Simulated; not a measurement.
**SnS (Cmcm, No. 63, 4 atoms in the cell; start mp-1379; a hypothetical structure with fourfold-coordinated Sn, neither the measured Pnma phase nor the measured high-temperature Cmcm phase, which is denser): properties by level of theory**

| level (code) | volume per atom (Å³/atom) | enthalpy of formation (eV/atom) |
|---|---|---|
| LDA | 27.93 | -0.360 |
| PBE | 33.52 | -0.415 |
| PBEsol | 29.48 | -0.367 |
| PBE-D3(BJ) | 29.44 | -0.388 |
| PBE-D4 | 29.84 | -0.414 |

Caveats: a distance lies near a switch of the dispersion term, which can move the cell (PBE-D4); the relaxation could not lower the start's symmetry, so the cell can be a saddle point above a distorted one (LDA, PBE, PBEsol, PBE-D3(BJ), PBE-D4). The program's density-functional and Hartree–Fock values are scalar-relativistic unless marked +SOC, with PAW data made under PBE.

Static lattice: no zero-point or thermal effects.

A start named mp-… is a Materials Project structure, which need not be a measured phase.

The program is an electronic-structure code.
